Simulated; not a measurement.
```
CELL_PARAMETERS angstrom
      5.73936     0.00000     0.00000
      0.00000     4.95724     0.00724
      0.00000     0.00574     4.61422
ATOMIC_POSITIONS crystal
  B  0.00000 0.31224 0.01387
  Al 0.50000 0.35250 0.99793
  B  0.25387 0.83719 0.00522
  B  0.74613 0.83719 0.00522
  Al 0.25233 0.15974 0.50044
  Al 0.74767 0.15974 0.50044
  B  0.50000 0.68059 0.48631
  Al 0.00000 0.66193 0.48792
  N  0.00000 0.32043 0.34471
  N  0.50000 0.37602 0.40717
  N  0.27738 0.81740 0.34705
  N  0.72262 0.81740 0.34705
  N  0.22584 0.14833 0.90508
  N  0.77416 0.14833 0.90508
  N  0.50000 0.71481 0.85219
  N  0.00000 0.65614 0.90231
```

The mixing enthalpy is taken against the end members in the wurtzite type (which need not be the stable form of BN), relaxed in the same cell and mesh.

These are PBE (plane waves to 420 eV, PAW) values and carry that method's errors. No spin–orbit coupling; PBE gaps are too small against experiment. Its k-point mesh 3×4×4, Fermi–Dirac width 0.01 eV.

Question: Give the composition and order of this alloy cell, and its volume, bond lengths, mixing enthalpy and gap.

Answer: A 16-atom cell of (B,Al)N started in the wurtzite structure, site fractions B 0.500, Al 0.500, short-range order -0.17 in the first shell of the mixed sites (0 is random, a negative value favours unlike neighbours), space group Pm at the end.
The volume per atom comes out as 8.21 Å³. The B–N bonds comes out as 1.643 Å on average, from 1.527 to 1.780 (16). The Al–N bonds comes out as 1.866 Å on average, from 1.801 to 1.920 (16) and the mixing enthalpy per site of the mixed sublattice comes out as 522 meV. The departure of the mean lattice parameter from Vegard's line comes out as +0.5 % and the PBE gap over the mesh and listed points off it is 4.65 eV.
